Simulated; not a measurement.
A structure of (Ru,Os)Si alloy cell Os3RuSi4 (FeSi (B20) type start) off equilibrium:

```xyz
16
Lattice="4.7553 0.0052 4.7558 0.0055 4.7558 4.7554 -0.0036 -4.7545 4.7542" Properties=species:S:1:pos:R:3 pbc="T T T"
Ru     4.1235    -1.7312     6.4856
Os     4.1273    -1.7404    11.2779
Ru     2.9977    -2.9984     8.8951
Os     3.0057     1.7372     8.8572
Os     1.7381    -0.6003     7.7725
Os     1.7572    -0.6402     3.0002
Os     0.6558    -4.1133     5.3867
Os     0.6109     0.6073     5.3762
Si     0.7776     1.6191     3.1415
Si     0.7457     1.6162     7.8931
Si     1.6329    -1.6135     5.5189
Si     1.6078     3.1374     5.5193
Si     3.1435     0.7761    11.1419
Si     3.1404     0.7500     6.3556
Si     3.9966    -0.7658     8.7385
Si     3.9973     4.0116     8.7625
```

Method: PBE (plane waves to 420 eV, PAW). No spin–orbit coupling; the runs are not spin-polarised. Its k-point mesh 7×6×6, Fermi–Dirac width 0.05 eV.

### Question
What forces act on the atoms (eV/Å, in the order given), and what is the pressure?

### Answer
```json
[
 {"atom": "Ru1", "Fx": "0.090", "Fy": "-0.405", "Fz": "0.414"},
 {"atom": "Os2", "Fx": "0.284", "Fy": "-0.342", "Fz": "-0.138"},
 {"atom": "Ru3", "Fx": "-0.072", "Fy": "0.122", "Fz": "-0.033"},
 {"atom": "Os4", "Fx": "-0.083", "Fy": "0.561", "Fz": "0.697"},
 {"atom": "Os5", "Fx": "0.409", "Fy": "-0.347", "Fz": "-0.476"},
 {"atom": "Os6", "Fx": "0.045", "Fy": "0.462", "Fz": "-0.005"},
 {"atom": "Os7", "Fx": "-0.779", "Fy": "-0.320", "Fz": "-0.176"},
 {"atom": "Os8", "Fx": "0.179", "Fy": "0.204", "Fz": "-0.073"},
 {"atom": "Si9", "Fx": "0.057", "Fy": "-0.151", "Fz": "0.176"},
 {"atom": "Si10", "Fx": "0.127", "Fy": "0.106", "Fz": "0.072"},
 {"atom": "Si11", "Fx": "-0.242", "Fy": "0.042", "Fz": "0.208"},
 {"atom": "Si12", "Fx": "0.001", "Fy": "0.056", "Fz": "0.095"},
 {"atom": "Si13", "Fx": "0.180", "Fy": "0.229", "Fz": "-0.349"},
 {"atom": "Si14", "Fx": "0.287", "Fy": "0.393", "Fz": "-0.054"},
 {"atom": "Si15", "Fx": "-0.332", "Fy": "-0.275", "Fz": "-0.195"},
 {"atom": "Si16", "Fx": "-0.150", "Fy": "-0.335", "Fz": "-0.164"}
]
```

Pressure: 0.15 GPa.
